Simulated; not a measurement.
Input:

```yaml
crystal:
  lattice:
    - [0.00000, 2.55756, 2.55756]
    - [2.56052, 0.00000, 2.55756]
    - [2.56052, 2.55756, 0.00000]
  atoms:
    - { symbol: Zr, position: [0.00000, 0.00000, 0.00000] }
    - { symbol: O, position: [0.25000, 0.25000, 0.25000] }
    - { symbol: O, position: [0.75000, 0.75000, 0.75000] }
```

No spin polarisation.

All numbers come from PBE (PAW; 420 eV plane waves; without spin-orbit coupling), earlier PAW set. k-mesh 11×11×11 (Γ-centred); smearing 0.05 eV (Fermi–Dirac).

Q: Predict the space group, gap character and smallest direct gap.

A: 
```json
{
  "space_group": "I4/mmm (No. 139)",
  "gap_character": "indirect, X → Γ",
  "smallest_direct_gap": "3.74 eV"
}
```

Load acts through the strain it causes; cell and atoms are relaxed under it. Stability under load was not tested beyond the relaxation. The cell was made from ZrO₂ in the fluorite structure (space group Fm-3m, No. 225) by this change: uniaxial stress, 0.5 GPa tension along x. This is not the structure that ZrO2 has at room temperature and ambient pressure.
